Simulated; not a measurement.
Several settings converged on Li3YBi2 (P-3m1, lowered to P3m1 here by one Li atom moved off its site; 6 atoms in the cell)

```
CELL_PARAMETERS angstrom
      4.61481     0.00000     0.00000
     -2.30741     3.99654     0.00000
      0.00000     0.00000     7.28770
ATOMIC_POSITIONS crystal
  Li 0.66667 0.33333 0.35780
  Li 0.33333 0.66667 0.64906
  Li 0.00000 0.00000 0.50000
  Y  0.00000 0.00000 0.00000
  Bi 0.66667 0.33333 0.75259
  Bi 0.33333 0.66667 0.24741
```

Base method: PBEsol, default PAW files made with PBE (plane waves).

Base settings: basis.ecutwfc = 420 eV; kpoints.mp_grid.grid = 8 8 5; hamiltonian.xc = pbesol; hamiltonian.pseudopotentials = {kind: paw} (the program's default PAW files); scf.occupations.method = gaussian; scf.occupations.width = 0.1 eV.

The count of work is k-points × plane waves × bands × iterations; it is no time. 

**The width of Fermi-Dirac smearing**

In this ladder: kpoints.mp_grid.grid = 13 13 8; scf.occupations.method = fermi_dirac.

Narrow widths need finer meshes than wide ones, so the last steps can hold mesh noise.

Only quantities that move along the ladder and can be compared are tabulated; pressure and forces are left out, as mesh noise rules them at narrow widths.

| scf.occupations.width | free energy less the last step's (meV/atom) | energy extrapolated to zero width less the last step's (meV/atom) |
|---|---|---|
| 1 eV | -542.18 | 132.08 |
| 0.5 eV | -84.26 | 35.19 |
| 0.3 eV | -19.47 | 8.08 |
| 0.2 eV | -6.24 | 2.14 |
| 0.1 eV | -0.88 | 0.23 |
| 0.05 eV | 0.00 | 0.00 |

Widest scf.occupations.width that holds the energy extrapolated to zero width within 1 meV/atom of the last step, with all finer ones: 0.1 eV; the step before is off by 2.1 meV/atom.

Widest scf.occupations.width that holds the free energy within 5 meV/atom of the last step, with all finer ones: 0.1 eV; the step before is off by 6.2 meV/atom.

**The width of Methfessel-Paxton smearing**

In this ladder: kpoints.mp_grid.grid = 13 13 8; scf.occupations.method = methfessel_paxton.

Narrow widths need finer meshes than wide ones, so the last steps can hold mesh noise.

Only quantities that move along the ladder and can be compared are tabulated; pressure and forces are left out, as mesh noise rules them at narrow widths.

| scf.occupations.width | free energy less the last step's (meV/atom) |
|---|---|
| 0.5 eV | 2.06 |
| 0.3 eV | 0.50 |
| 0.2 eV | 0.14 |
| 0.1 eV | -0.01 |
| 0.05 eV | 0.00 |

Widest scf.occupations.width that holds the free energy within 1 meV/atom of the last step, with all finer ones: 0.3 eV; the step before is off by 2.1 meV/atom.

**The mesh under tetrahedron occupations**

In this ladder: scf.occupations.method = tetrahedron; scf.occupations.width = default.

Only quantities that move along the ladder and can be compared are tabulated.

| kpoints.mp_grid.grid | free energy less the last step's (meV/atom) | pressure (GPa) | largest difference of a force vector from the last step's (eV/Å) | count of work / last |
|---|---|---|---|---|
| 4 4 2 | 16.82 | -0.70 | 0.024 | 0.021 |
| 4 4 3 | 15.62 | -0.74 | 0.021 | 0.024 |
| 5 5 3 | 6.49 | -0.78 | 0.008 | 0.032 |
| 7 7 4 | 1.09 | -0.83 | 0.003 | 0.072 |
| 8 8 5 | 0.37 | -0.83 | 0.002 | 0.10 |
| 10 10 6 | -0.04 | -0.84 | 0.001 | 0.18 |
| 12 12 7 | -0.09 | -0.84 | 0.001 | 0.29 |
| 15 15 9 | -0.04 | -0.85 | 0.001 | 0.54 |
| 19 19 11 | 0.00 | -0.85 | 0.000 | 1.0 |

Coarsest kpoints.mp_grid.grid that holds the pressure within 0.1 GPa of the last step, with all finer ones: 5 5 3, at 0.032 of the last step's count of work; the step before is off by 0.11 GPa.

Coarsest kpoints.mp_grid.grid that holds the free energy within 5 meV/atom of the last step, with all finer ones: 7 7 4, at 0.072 of the last step's count of work; the step before is off by 6.5 meV/atom.

Coarsest kpoints.mp_grid.grid that holds the forces within 0.01 eV/Å of the last step, with all finer ones: 5 5 3, at 0.032 of the last step's count of work; the step before is off by 0.021 eV/Å.

On the base run: the starting cell comes from a database of computed structures (which also holds hypothetical and non-ambient phases and stackings), without a prior relaxation at this level. Its lattice was rescaled by up to half a per cent. One atom was moved a little off its site on purpose. The program's pressure includes its estimate of the finite-basis (Pulay) stress.

Left out of this page: 4 runs of the series outside the window shown, repeating another row's setting, or not comparable; 1 run of the series unsound by tests on forces, stress, charge or solver warnings.

Keys are those of the program.
